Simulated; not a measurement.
Spinel ZnAl2O4 was calculated with r²SCANh (PAW).

Settings: plane-wave cutoff 520 eV, 6×6×6 k mesh, Fermi–Dirac smearing 0.01 eV, scalar-relativistic PAW data made under PBE.

Cell (measured lattice):

```cif
data_Al4O8Zn2
_chemical_formula_sum 'Al4 Zn2 O8'
_space_group_name_H-M_alt 'P 1'
_space_group_IT_number 1
_cell_length_a 5.71929
_cell_length_b 5.71929
_cell_length_c 5.71929
_cell_angle_alpha 60.000
_cell_angle_beta 60.000
_cell_angle_gamma 60.000
loop_
_space_group_symop_operation_xyz
  'x, y, z'
loop_
_atom_site_label
_atom_site_type_symbol
_atom_site_fract_x
_atom_site_fract_y
_atom_site_fract_z
_atom_site_occupancy
Al1 Al 0.62500 0.12500 0.62500 1
Al2 Al 0.12500 0.62500 0.62500 1
Al3 Al 0.62500 0.62500 0.12500 1
Al4 Al 0.62500 0.62500 0.62500 1
Zn1 Zn 0.00000 0.00000 0.00000 1
Zn2 Zn 0.25000 0.25000 0.25000 1
O1 O 0.38946 0.83162 0.38946 1
O2 O 0.41838 0.86054 0.86054 1
O3 O 0.38946 0.38946 0.83162 1
O4 O 0.86054 0.41838 0.86054 1
O5 O 0.38946 0.38946 0.38946 1
O6 O 0.86054 0.86054 0.86054 1
O7 O 0.83162 0.38946 0.38946 1
O8 O 0.86054 0.86054 0.41838 1
```

What does this level give for the band gap?


- band gap = 5.69 eV (direct)

Note: cell and atoms aren't relaxed at this level (largest force component 0.06 eV/Å, pressure -2.3 GPa).

Computed values are for the static lattice.

It cost about 6 core-minutes (a rough figure) of CPU time.

The program is a code for electronic structure.
